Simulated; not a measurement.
System: interstitial O in monoclinic ZrO2 with all lengths changed by +1 % (charge state -2). All values below come from PBE, PAW (plane waves to 420 eV).

The input:

Input:
```yaml
crystal:
  lattice:
    - [10.48246202, 0.0, 0.0]
    - [0.0, 10.58837859, 0.0]
    - [-1.82515339, 0.0, 10.7108585]
  atoms:
    - { symbol: Zr, position: [0.1393162, 0.2275685, 0.3545378] }
    - { symbol: Zr, position: [0.1373318, 0.2287979, 0.854451] }
    - { symbol: Zr, position: [0.1392775, 0.7285117, 0.3560015] }
    - { symbol: Zr, position: [0.1391517, 0.7311541, 0.8527848] }
    - { symbol: Zr, position: [0.6361977, 0.2248605, 0.3601232] }
    - { symbol: Zr, position: [0.6397806, 0.2325317, 0.8540136] }
    - { symbol: Zr, position: [0.6367328, 0.7306079, 0.3527989] }
    - { symbol: Zr, position: [0.6408683, 0.7227401, 0.8613669] }
    - { symbol: Zr, position: [0.3614066, 0.2705712, 0.1459139] }
    - { symbol: Zr, position: [0.3604854, 0.2734895, 0.6437854] }
    - { symbol: Zr, position: [0.3638041, 0.7744314, 0.1365316] }
    - { symbol: Zr, position: [0.3721427, 0.7774629, 0.6534186] }
    - { symbol: Zr, position: [0.8638079, 0.2706896, 0.1475105] }
    - { symbol: Zr, position: [0.858578, 0.267477, 0.6448556] }
    - { symbol: Zr, position: [0.8635861, 0.7727252, 0.1473617] }
    - { symbol: Zr, position: [0.860643, 0.7727168, 0.6453793] }
    - { symbol: Zr, position: [0.3620811, 0.4805922, 0.3959057] }
    - { symbol: Zr, position: [0.3610554, 0.4779651, 0.8947168] }
    - { symbol: Zr, position: [0.3584308, 0.9725318, 0.3876693] }
    - { symbol: Zr, position: [0.3744383, 0.9756608, 0.8817245] }
    - { symbol: Zr, position: [0.8615663, 0.4775388, 0.3974658] }
    - { symbol: Zr, position: [0.8646341, 0.4781605, 0.8961424] }
    - { symbol: Zr, position: [0.8617316, 0.9793857, 0.3990454] }
    - { symbol: Zr, position: [0.8597064, 0.9782745, 0.8949149] }
    - { symbol: Zr, position: [0.139239, 0.0209498, 0.0999504] }
    - { symbol: Zr, position: [0.1396997, 0.0219593, 0.6054936] }
    - { symbol: Zr, position: [0.1395328, 0.5227097, 0.104753] }
    - { symbol: Zr, position: [0.1373516, 0.5232427, 0.6048294] }
    - { symbol: Zr, position: [0.6395948, 0.023442, 0.106804] }
    - { symbol: Zr, position: [0.6232045, 0.0089585, 0.6156805] }
    - { symbol: Zr, position: [0.6387396, 0.518002, 0.1066626] }
    - { symbol: Zr, position: [0.6384487, 0.5228712, 0.606016] }
    - { symbol: O, position: [0.032788, 0.0879937, 0.4261505] }
    - { symbol: O, position: [0.0317666, 0.086071, 0.9243539] }
    - { symbol: O, position: [0.031799, 0.5866524, 0.4243296] }
    - { symbol: O, position: [0.0337195, 0.586824, 0.9254118] }
    - { symbol: O, position: [0.5274338, 0.0824263, 0.4277759] }
    - { symbol: O, position: [0.5385352, 0.0924626, 0.9290986] }
    - { symbol: O, position: [0.5322494, 0.5892667, 0.4240572] }
    - { symbol: O, position: [0.5396866, 0.571259, 0.9246427] }
    - { symbol: O, position: [0.4667072, 0.4119612, 0.0781309] }
    - { symbol: O, position: [0.4640691, 0.4204558, 0.57646] }
    - { symbol: O, position: [0.4676848, 0.9201053, 0.0698545] }
    - { symbol: O, position: [0.4770419, 0.8642383, 0.5339383] }
    - { symbol: O, position: [0.9687673, 0.4138785, 0.0771282] }
    - { symbol: O, position: [0.9654642, 0.4136137, 0.5763748] }
    - { symbol: O, position: [0.9677561, 0.9131543, 0.0749616] }
    - { symbol: O, position: [0.9678645, 0.9152973, 0.5773533] }
    - { symbol: O, position: [0.466027, 0.3350673, 0.3287902] }
    - { symbol: O, position: [0.4636981, 0.3330267, 0.8257752] }
    - { symbol: O, position: [0.4707996, 0.8424098, 0.3056242] }
    - { symbol: O, position: [0.4546744, 0.8019889, 0.8463577] }
    - { symbol: O, position: [0.9683312, 0.335992, 0.3264937] }
    - { symbol: O, position: [0.9652671, 0.3344974, 0.8261015] }
    - { symbol: O, position: [0.9684591, 0.8372113, 0.3268788] }
    - { symbol: O, position: [0.9657112, 0.8362935, 0.8256933] }
    - { symbol: O, position: [0.0337649, 0.1627947, 0.1751556] }
    - { symbol: O, position: [0.0303781, 0.163667, 0.6743844] }
    - { symbol: O, position: [0.0334479, 0.6635722, 0.1763166] }
    - { symbol: O, position: [0.0316464, 0.6647263, 0.6741764] }
    - { symbol: O, position: [0.5328651, 0.1630288, 0.1788598] }
    - { symbol: O, position: [0.5397795, 0.1811454, 0.668894] }
    - { symbol: O, position: [0.5342145, 0.664133, 0.1687701] }
    - { symbol: O, position: [0.5352937, 0.6603616, 0.6823918] }
    - { symbol: O, position: [0.2258646, 0.3727673, 0.4871835] }
    - { symbol: O, position: [0.2260509, 0.3725836, 0.9877945] }
    - { symbol: O, position: [0.2262306, 0.876917, 0.4859366] }
    - { symbol: O, position: [0.2275, 0.8737262, 0.9835944] }
    - { symbol: O, position: [0.7248061, 0.3709419, 0.4880457] }
    - { symbol: O, position: [0.7292223, 0.3706207, 0.9891518] }
    - { symbol: O, position: [0.7298166, 0.8703273, 0.4872572] }
    - { symbol: O, position: [0.7256714, 0.8718242, 0.9885365] }
    - { symbol: O, position: [0.2738777, 0.1296457, 0.0098238] }
    - { symbol: O, position: [0.2758052, 0.1284815, 0.511292] }
    - { symbol: O, position: [0.2742054, 0.6273665, 0.010169] }
    - { symbol: O, position: [0.2719924, 0.6321782, 0.5127724] }
    - { symbol: O, position: [0.7768223, 0.1268807, 0.0164707] }
    - { symbol: O, position: [0.7676285, 0.125585, 0.5164636] }
    - { symbol: O, position: [0.7747898, 0.6276949, 0.0152139] }
    - { symbol: O, position: [0.7728412, 0.6273818, 0.5140438] }
    - { symbol: O, position: [0.2730855, 0.1206932, 0.259157] }
    - { symbol: O, position: [0.2667859, 0.1329118, 0.7612843] }
    - { symbol: O, position: [0.2747791, 0.6233646, 0.261838] }
    - { symbol: O, position: [0.2719262, 0.6193807, 0.7608737] }
    - { symbol: O, position: [0.7732313, 0.1228621, 0.2665478] }
    - { symbol: O, position: [0.7708603, 0.1200619, 0.7659622] }
    - { symbol: O, position: [0.772847, 0.6219136, 0.2645393] }
    - { symbol: O, position: [0.7762589, 0.6211907, 0.7644347] }
    - { symbol: O, position: [0.2272187, 0.3785997, 0.2376672] }
    - { symbol: O, position: [0.2245704, 0.3787243, 0.7373917] }
    - { symbol: O, position: [0.2266579, 0.8758849, 0.2340411] }
    - { symbol: O, position: [0.2168784, 0.8726577, 0.7357564] }
    - { symbol: O, position: [0.7272093, 0.3763126, 0.2395042] }
    - { symbol: O, position: [0.72725, 0.3799494, 0.7382915] }
    - { symbol: O, position: [0.7287218, 0.8793403, 0.2381535] }
    - { symbol: O, position: [0.7231498, 0.8700846, 0.7352262] }
    - { symbol: O, position: [0.4512178, -0.0281989, 0.7045181] }
  symmetry: { detect: false }
basis:
  ecutwfc: 420
  ecutrho_ratio: 4
  xc_grid: 2
kpoints:
  mp_grid: { grid: [1, 1, 1] }
hamiltonian:
  xc: pbe
  dispersion: none
  pseudopotentials: { kind: paw }
total_charge: -2
scf:
  occupations: { method: fermi_dirac, width: 0.01 }
  n_extra_bands: 27
  lower_state_search: "off"
relax:
  f_tol: 0.025
  max_steps: 70
  adjacent_minimum: "off"
  escape_saddle: false
output:
  forces: true
```

What the program printed (shortened: later set-up and iteration lines, positions, band rows cut):

```
Relaxation: its limit of steps is 70 (relax.max_steps)
WARN dft: RAYON_NUM_THREADS=4 ignored (pool sized by the plan → 4); use --threads N
Pseudopotentials: kind: paw
Pseudopotential: Zr, paw, valence charge 12
Pseudopotential: O, paw, valence charge 6
Functional definition: PBE
Crystal: 97 atoms, lattice volume = 1188.823 Å³
Basis set: ecut = 420 eV, 23259 PW (Γ), exchange–correlation on 144×144×150 points (8 copies of the dense FFT grid, shifted against one another)
Bands: 415, of which v1, the nominal top of the filled ones, is band 388 counted from 1 (387 counted from 0)
Symmetry: 1 space group operations
k-points: 1
Initial density: superposition of atomic densities (neutral atoms scaled as one to the charged cell's electrons …
Initial wavefunctions: pseudopotential atomic-orbital guess
Eigensolver: davidson (1 slots, one band per worker (no LLC map))
Functional: x = pbe(κ = 0.804, μ = 0.2195149727645171), c = pbe(β = 0.06672455060314922)
SCF iter   1: F=—  HF=-170908.974558 eV  |F-HF|=—  |Δ(HF+E_count)|=         —  Δρ=6.29e-3  dr2=4.96e-1  ethr=1.77e-3  ⟨swp⟩=5.0  Hψ=1626  notcnv=0  defer=1
all-band conjugate gradients solve this SCF's bands
preconditioner: auto → Resta (q_TF=auto, 2.541 Å⁻¹)
SCF iter   2: F=—  HF=-170908.880069 eV  |F-HF|=—  |Δ(HF+E_count)|=   9.45e-2  Δρ=3.02e-3  dr2=7.86e-2  ethr=6.39e-5  ⟨swp⟩=2.0  Hψ=721  notcnv=0  defer=21
SCF iter   3: F=—  HF=-170908.871082 eV  |F-HF|=—  |Δ(HF+E_count)|=   8.99e-3  Δρ=1.33e-3  dr2=2.47e-2  ethr=1.01e-5  ⟨swp⟩=2.0  Hψ=598  notcnv=0  defer=21
SCF iter   4: F=—  HF=-170908.870587 eV  |F-HF|=—  |Δ(HF+E_count)|=   4.95e-4  Δρ=4.74e-4  dr2=2.44e-3  ethr=3.18e-6  ⟨swp⟩=4.0  Hψ=762  notcnv=0  defer=21
SCF iter   5: F=—  HF=-170908.871791 eV  |F-HF|=—  |Δ(HF+E_count)|=   1.20e-3  Δρ=2.46e-4  dr2=5.93e-4  ethr=3.14e-7  ⟨swp⟩=2.0  Hψ=716  notcnv=0  defer=21
SCF iter   6: F=—  HF=-170908.871893 eV  |F-HF|=—  |Δ(HF+E_count)|=   1.01e-4  Δρ=6.71e-5  dr2=5.62e-5  ethr=7.64e-8  ⟨swp⟩=2.0  Hψ=591  notcnv=0  defer=21
SCF iter   7: F=—  HF=-170908.871935 eV  |F-HF|=—  |Δ(HF+E_count)|=   4.24e-5  Δρ=5.03e-5  dr2=2.85e-5  ethr=2.01e-9  ⟨swp⟩=5.0  Hψ=1384  notcnv=0
SCF iter   8: F=-170908.871937 eV  HF=-170908.871936 eV  |F-HF|=1.07e-6  |Δ(HF+E_count)|=   1.28e-6  Δρ=1.04e-5  dr2=1.35e-6  ethr=2.01e-9  ⟨swp⟩=4.0  Hψ=1264  notcnv=0
SCF 1 converged in 8 iterations: F = -170908.871937 eV  dr2 = 1.35e-6
relax step   1: F+E_penalty+E_count = -170908.87193744 eV  Δ(F+E_penalty+E_count) = +0.000e0 eV  max|allowed force component| = 2.888e0 eV/Å  Δτ_max = 0.0000 Å  (8 SCF iters, dr2 threshold 1.56e-5 eV, accepted)
density extrapolation: transplant  |δρ|_rms = 4.647e-2 e/Å³  SAD shift = 9.960e-2 e/Å³
SCF 2 converged in 6 iterations: F = -170909.324790 eV  dr2 = 4.27e-5
relax step   2: F+E_penalty+E_count = -170909.32479002 eV  Δ(F+E_penalty+E_count) = -4.529e-1 eV  max|allowed force component| = 1.280e0 eV/Å  Δτ_max = 0.1955 Å  (6 SCF iters, dr2 threshold 1.00e-4 eV, accepted)
density extrapolation: transplant  |δρ|_rms = 4.656e-2 e/Å³  SAD shift = 9.300e-2 e/Å³
SCF 3 converged in 6 iterations: F = -170909.751962 eV  dr2 = 1.42e-5
relax step   3: F+E_penalty+E_count = -170909.75196155 eV  Δ(F+E_penalty+E_count) = -4.272e-1 eV  max|allowed force component| = 1.297e-1 eV/Å  Δτ_max = 0.1114 Å  (6 SCF iters, dr2 threshold 1.00e-4 eV, accepted)
density extrapolation: transplant  |δρ|_rms = 4.669e-2 e/Å³  SAD shift = 2.025e-2 e/Å³
SCF 4 converged in 7 iterations: F = -170909.761025 eV  dr2 = 6.72e-8
relax step   4: F+E_penalty+E_count = -170909.76102542 eV  Δ(F+E_penalty+E_count) = -9.064e-3 eV  max|allowed force component| = 3.365e-2 eV/Å  Δτ_max = 0.0195 Å  (7 SCF iters, dr2 threshold 1.05e-6 eV, accepted)
density extrapolation: transplant  |δρ|_rms = 4.671e-2 e/Å³  SAD shift = 6.343e-3 e/Å³
SCF 5 converged in 7 iterations: F = -170909.761909 eV  dr2 = 7.01e-9
relax step   5: F+E_penalty+E_count = -170909.76190906 eV  Δ(F+E_penalty+E_count) = -8.836e-4 eV  max|allowed force component| = 9.455e-3 eV/Å  Δτ_max = 0.0068 Å  (7 SCF iters, accepted)
SCF converged after 7 iterations
Free energy (F): -170909.761909 eV
Harris-Foulkes:  -170909.761909 eV  (|F-HF|=4.77e-9)
Internal energy: -170909.761909 eV  (E = F + TS)
E sigma→0 (E₀):  -170909.761909 eV
Fermi energy:    11.795198 eV
--- Per-component energies (eV) ---
  E_band       = -3417.272156
  E_kinetic    = 22103.578023
  E_local      = -42210.684404  (includes V_loc(G=0)·N_el)
  E_nonlocal   = 5538.595803
  E_hartree    = 14151.815995
  E_xc         = -10040.335894
  E_vxc        = -12320.672115  (∫ρ·V_xc dr)
  E_paw        = -104758.655991  (= ΣΔE_a)
  E_vpaw       = -4831.881016  (= ΣTr[D̂ρ^β])
  E_aug_tail   = 0.160815  (compensation charges beyond the density's cutoff)
  E_ewald      = -55694.236256
  E_smearing   = -0.000000  (= −TS)
  E_closure    = -0.000000  (closes the sum)
  E_deformation_potential = -38.598052  (in the stress; not in F)
  Σ components = -170909.761909   (vs F -170909.761909, Δ=0.00e0)
  [band-id]    e_kinetic+e_local+e_nonlocal+2·e_hartree+e_vxc+e_vpaw+e_augmentation_tail = -3417.270904   (vs E_band -3417.272156, Δ=1.25e-3)
--- Forces (eV/Å), atoms counted from 1 ---
  atom   1  Zr     0.00203055     0.00018516     0.00151283
  atom   2  Zr    -0.00185667     0.00099108     0.00375919
  atom   3  Zr     0.00227478     0.00184299    -0.00085331
  atom   4  Zr     0.00281949     0.00032472     0.00215142
  atom   5  Zr     0.00026713    -0.00022531     0.00029425
  atom   6  Zr    -0.00120718    -0.00617746    -0.00073369
  atom   7  Zr    -0.00272929    -0.00128983    -0.00191227
  atom   8  Zr    -0.00138884    -0.00085656     0.00072537
  atom   9  Zr     0.00383601     0.00237469    -0.00331396
  atom  10  Zr     0.00286598     0.00015313     0.00072740
  atom  11  Zr     0.00132063    -0.00085397    -0.00309968
  atom  12  Zr     0.00075918    -0.00622057     0.00386906
  atom  13  Zr    -0.00141903     0.00003521    -0.00522237
  atom  14  Zr    -0.00494477    -0.00945497     0.00605037
  atom  15  Zr    -0.00077408     0.00176140    -0.00408914
  atom  16  Zr    -0.00182445    -0.00141114     0.00085684
  atom  17  Zr     0.00115516    -0.00365130    -0.00105924
  atom  18  Zr     0.00248005    -0.00227454     0.00072113
  atom  19  Zr     0.00033154    -0.00287807    -0.00415744
  atom  20  Zr     0.00109674    -0.00483107     0.00654227
  atom  21  Zr    -0.00481333     0.00386467     0.00008204
  atom  22  Zr    -0.00056065     0.00506659     0.00218312
  atom  23  Zr    -0.00163070    -0.00046713    -0.00002489
  atom  24  Zr    -0.00146929     0.00377357    -0.00263352
  atom  25  Zr     0.00196507    -0.00283850    -0.00396233
  atom  26  Zr     0.00214356    -0.00131025     0.00089639
  atom  27  Zr     0.00086181    -0.00140656    -0.00224072
  atom  28  Zr     0.00496099     0.00036218     0.00148272
  atom  29  Zr    -0.00190329     0.00014779    -0.00014052
  atom  30  Zr     0.00112815     0.00721252     0.00388385
  atom  31  Zr    -0.00111830    -0.00076925    -0.00376633
  atom  32  Zr     0.00016025     0.00104971    -0.00106593
  atom  33  O     -0.00000894     0.00087468    -0.00074913
  atom  34  O      0.00125884     0.00029502    -0.00015145
  atom  35  O     -0.00245733    -0.00256162     0.00037414
  atom  36  O      0.00078202    -0.00067523     0.00030315
  atom  37  O      0.00359613     0.00336375    -0.00188657
  atom  38  O      0.00129225     0.00101631     0.00032015
  atom  39  O     -0.00072393     0.00189170     0.00001347
  atom  40  O     -0.00011238     0.00011835     0.00062496
  atom  41  O     -0.00204716    -0.00017934     0.00081330
  atom  42  O     -0.00192981     0.00081201    -0.00068076
  atom  43  O     -0.00081508     0.00057729    -0.00011321
  atom  44  O      0.00108451    -0.00935399    -0.00394747
  atom  45  O     -0.00035282    -0.00272235     0.00138605
  atom  46  O      0.00271462     0.00382851    -0.00247468
  atom  47  O      0.00044492    -0.00162079     0.00278088
  atom  48  O     -0.00116151     0.00186959    -0.00144868
  atom  49  O     -0.00121268    -0.00037974     0.00046002
  atom  50  O     -0.00114048     0.00226109    -0.00127910
  atom  51  O      0.00222594     0.00216136     0.00250670
  atom  52  O     -0.00275448     0.00328254    -0.00144990
  atom  53  O     -0.00105599     0.00076899     0.00085234
  atom  54  O      0.00205589    -0.00143272    -0.00145244
  atom  55  O      0.00118190     0.00017820    -0.00105196
  atom  56  O      0.00308935    -0.00202539    -0.00257976
  atom  57  O     -0.00314431     0.00264917     0.00142079
  atom  58  O     -0.00192369     0.00078103    -0.00114912
  atom  59  O     -0.00036726     0.00215134     0.00252377
  atom  60  O      0.00018713    -0.00137065    -0.00017088
  atom  61  O     -0.00093787     0.00179600     0.00206190
  atom  62  O     -0.00017747     0.00100858    -0.00065559
  atom  63  O      0.00166617     0.00193300     0.00217468
  atom  64  O     -0.00006865    -0.00003450     0.00014626
  atom  65  O     -0.00073711     0.00004659    -0.00033227
  atom  66  O     -0.00202828    -0.00031371     0.00038365
  atom  67  O     -0.00116487    -0.00063453     0.00027938
  atom  68  O     -0.00310861     0.00063958    -0.00151794
  atom  69  O      0.00145141    -0.00071149     0.00055963
  atom  70  O      0.00043715     0.00008072     0.00171497
  atom  71  O      0.00083345     0.00161525    -0.00119554
  atom  72  O      0.00050071     0.00018491     0.00163797
  atom  73  O     -0.00112395    -0.00050175    -0.00077077
  atom  74  O     -0.00154803     0.00044969    -0.00328857
  atom  75  O     -0.00180869    -0.00011229     0.00090526
  atom  76  O     -0.00060608    -0.00174791     0.00041887
  atom  77  O      0.00230068     0.00155699     0.00327743
  atom  78  O     -0.00083516     0.00063904     0.00035189
  atom  79  O      0.00215587     0.00102382     0.00074370
  atom  80  O      0.00224998    -0.00021625    -0.00262380
  atom  81  O     -0.00113902     0.00231495     0.00455325
  atom  82  O     -0.00045920    -0.00008552    -0.00124869
  atom  83  O     -0.00167796    -0.00059400     0.00202629
  atom  84  O     -0.00332622    -0.00025539    -0.00232579
  atom  85  O      0.00078790     0.00000498     0.00098840
  atom  86  O      0.00314461     0.00049365    -0.00349107
  atom  87  O      0.00192439    -0.00314471     0.00487371
  atom  88  O      0.00123378    -0.00077737     0.00016203
  atom  89  O      0.00001786    -0.00015033     0.00153617
  atom  90  O     -0.00233456     0.00197880    -0.00310604
  atom  91  O     -0.00416364     0.00101329     0.00137160
  atom  92  O     -0.00068478     0.00313260    -0.00058977
  atom  93  O      0.00440215    -0.00182612     0.00195063
  atom  94  O      0.00129068     0.00026128    -0.00171220
  atom  95  O      0.00088265    -0.00129648     0.00082070
  atom  96  O     -0.00072779    -0.00153889    -0.00212143
  atom  97  O     -0.00012674     0.00495515     0.00077710
  max |Σ_I F_I| component: 2.43e-5 eV/Å
--- Band table ---
  band table: none
--- Relaxed structure (5 steps of the walk, 5 accepted, 0 SCFs on fresh bases) ---
  F+E_penalty+E_count = -170909.76190906 eV   max|allowed force component| = 9.455e-3 eV/Å
```
